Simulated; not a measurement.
## A computed series for AlCr2C: response to strain

The parent structure is AlCr₂C (space group P6_3/mmc, No. 194; non-magnetic).

```xyz
8
Lattice="2.8403 0.0000 0.0000 -1.4202 2.4598 0.0000 0.0000 0.0000 12.7048" Properties=species:S:1:pos:R:3 pbc="T T T"
Al     0.0000     1.6399     9.5286
Al     1.4202     0.8199     3.1762
Cr     0.0000     1.6399     1.0708
Cr     1.4202     0.8199     7.4232
Cr     1.4202     0.8199    11.6340
Cr     0.0000     1.6399     5.2816
C      0.0000     0.0000     0.0000
C      0.0000     0.0000     6.3524
```

Cartesian axes are those of the cell as printed.

Strains are applied to the cell and any free atomic positions relax; under biaxial strain the out-of-plane vector relaxes too.

Calculations: unnamed code, PBE, PAW, cutoff 420 eV, without spin-orbit coupling.

Notes on the quantities. pressure: mean of the normal stresses, compression positive.

```json
[
 {"case": "base", "pressure": "0.0 GPa", "shortest interatomic distance": "1.959 Å"},
 {"case": "biaxial strain +1.21 %, plane normal [001], relaxed out of plane", "pressure": "-3.0 GPa", "shortest interatomic distance": "___"},
 {"case": "biaxial strain +1.45 %, plane normal [001], relaxed out of plane", "pressure": "-3.5 GPa", "shortest interatomic distance": "1.969 Å"},
 {"case": "biaxial strain +2.51 %, plane normal [001], relaxed out of plane", "pressure": "-5.8 GPa", "shortest interatomic distance": "1.977 Å"},
 {"case": "uniaxial strain ε_zz = −1.38 %", "pressure": "2.8 GPa", "shortest interatomic distance": "1.954 Å"},
 {"case": "tensor shear ε_xz = −0.98 %", "pressure": "0.1 GPa", "shortest interatomic distance": "1.953 Å"},
 {"case": "tensor shear ε_xy = +0.95 %", "pressure": "0.1 GPa", "shortest interatomic distance": "___"}
]
```

Some entries are withheld; estimate them.


- biaxial strain +1.21 %, plane normal [001], relaxed out of plane, shortest interatomic distance: 1.967 Å
- tensor shear ε_xy = +0.95 %, shortest interatomic distance: 1.949 Å

Without a gap, meshes like the base's 19×19×4 leave anisotropic stresses uncertain by several tenths of a GPa, and small strain energies with them. Whether these cells are dynamically stable was not tested. Starting moments died away, wholly or in part, for the base; another magnetic solution may exist. The final runs are not spin-polarised.
